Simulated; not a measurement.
## Ni3Pb2S2, response to strain

Consider Ni$_{3}$Pb$_{2}$S$_{2}$ (space group R-3m, No. 166; a = 5.557 Å, c = 13.508 Å (hexagonal axes); non-magnetic). Axes: x lies along a and z along c of the hexagonal cell.

Strains are applied to the cell and any free atomic positions relax.

The values are results of PBEsol (plane waves to 420 eV, PAW, scalar-relativistic without spin-orbit coupling), not measurements.

Notes on the quantities. energy relative to the base: free energy F; pressure: mean of the normal stresses, compression positive.

```
variant                         energy relative to the base  pressure  volume per atom
------------------------------  ---------------------------  --------  ---------------
base                                             0 meV/atom   0.0 GPa         17.20 Å³
isotropic strain −0.78 %                      +2.2 meV/atom   1.8 GPa         16.80 Å³
uniaxial strain ε_xx = −4.05 %                 +10 meV/atom   3.4 GPa         16.51 Å³
uniaxial strain ε_xx = −3.80 %                +8.9 meV/atom   3.1 GPa         16.55 Å³
uniaxial strain ε_xx = −0.76 %                            ?         ?         17.07 Å³
```

Q: What belongs in the blanks?

A: 
- uniaxial strain ε_xx = −0.76 %, energy relative to the base: +0.3 meV/atom
- uniaxial strain ε_xx = −0.76 %, pressure: 0.6 GPa

No phonon test of stability was made. Starting moments died away, wholly or in part, for the base; another magnetic solution may exist. The final runs are not spin-polarised.

The program is an electronic-structure code.
